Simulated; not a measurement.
Data:

```
Al2MgO4
1.0
    5.71370     0.00000     0.00000
    0.00000     5.71370     0.00000
    2.85685    -2.85685     4.04019
Mg Al O
2 4 8
Direct
  0.75000   0.75000   0.50000
  0.00000   0.00000   0.00000
  0.87500   0.37500   0.75000
  0.37500   0.37500   0.25000
  0.37500   0.37500   0.75000
  0.37500   0.87500   0.25000
  0.13872   0.58384   0.72256
  0.16616   0.61128   0.22256
  0.13872   0.13872   0.72256
  0.61128   0.61128   0.22256
  0.58384   0.13872   0.27744
  0.61128   0.16616   0.77744
  0.13872   0.13872   0.27744
  0.61128   0.61128   0.77744
```

Space group of this cell: Fd-3m, spinel. The cell is taken as given.

Computed with r2SCAN (plane waves, PAW).

The current runs along the normal of the first two printed vectors; no spin-orbit coupling. Scaled by the factor s: the length along the current (ions clamped). Meshes 8×8×8 and 6×6 across the current in all rows.

```tsv
s	mean pressure (GPa)	slowest mid-gap decay constant κ (1/Å)
0.97	7.5	0.429
1.00	0.4	0.407
1.03	-5.3	?
```

Take the slope of the slowest mid-gap decay constant κ against ln s from the two given rows, extrapolate to s = 1.03, and say what the run there gives.

Slope = (0.429 − 0.407) / ln 0.97 = -0.722 1/Å. The line gives 0.407 + (-0.722) × ln 1.03 = 0.386 1/Å. The run gives 0.388 1/Å, 0.002 1/Å over the line, 11 % of the predicted step.
